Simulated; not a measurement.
Take CsSnI3 in the cubic perovskite structure (space group Pm-3m, No. 221; a = 6.0305 Å) as the base. Axes: x, y, z lie along the cube axes.

The values are results of Kohn–Sham DFT with the LDA functional, run with PAW and 420 eV plane waves, without spin-orbit coupling, not measurements.

Base values:

The pressure comes out as 0.0 GPa, the band gap comes out as zero and the shortest interatomic distance is 3.015 Å.

Now apply this change: the cell is stretched by 1.20 % along z with no lateral relaxation, atoms relaxed at fixed cell.

Q: What does the calculation give for the pressure after the change?

A: The pressure (mean of the normal stresses, compression positive) goes from zero to -0.2 GPa.

Q: How does this affect the energy relative to the base?

A: The energy increases by 1.0 meV/atom.

Spin-orbit coupling, missing from the scalar runs, can matter with I. The cells carry an imposed strain or load. No phonon test of stability was made. All final runs are without spin polarisation. Many cubic perovskites are stable only at high temperature; tilts and polar distortions were not tested. A zero or small gap of CsSnI3 can be the functional's error rather than a property of the material.
